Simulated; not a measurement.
A computed series for Cs: response to strain

Consider Cs in the bcc (W type) structure (space group Im-3m, No. 229; a = 6.007 Å; relaxed with 0.1 eV smearing). Axes: x, y, z lie along the cube axes.

Strains are applied to the cell and any free atomic positions relax.

Method: PBEsol, PAW, 420 eV (without spin-orbit coupling).

Notes on the quantities. pressure: mean of the normal stresses, compression positive; energy relative to the base: free energy F.

```csv
change,volume per atom,pressure,energy relative to the base
base,108.39 Å³,0.0 GPa,0 meV/atom
uniaxial strain ε_zz = −3.00 %,105.14 Å³,0.1 GPa,+0.8 meV/atom
uniaxial strain ε_zz = −2.00 %,106.22 Å³,0.0 GPa,[?]
uniaxial strain ε_zz = −1.50 %,106.76 Å³,0.0 GPa,+0.2 meV/atom
uniaxial strain ε_zz = −1.00 %,107.30 Å³,0.0 GPa,+0.1 meV/atom
uniaxial strain ε_zz = −0.50 %,107.85 Å³,0.0 GPa,0.0 meV/atom
uniaxial strain ε_zz = +0.50 %,108.93 Å³,0.0 GPa,0.0 meV/atom
uniaxial strain ε_zz = +1.00 %,109.47 Å³,0.0 GPa,+0.1 meV/atom
uniaxial strain ε_zz = +1.50 %,110.01 Å³,0.0 GPa,+0.2 meV/atom
uniaxial strain ε_zz = +2.50 %,111.10 Å³,0.0 GPa,+0.4 meV/atom
```

Q: Fill in the withheld entries from the trend.

A: 
- uniaxial strain ε_zz = −2.00 %, energy relative to the base: +0.3 meV/atom

No phonon test of stability was made. The final runs are not spin-polarised.
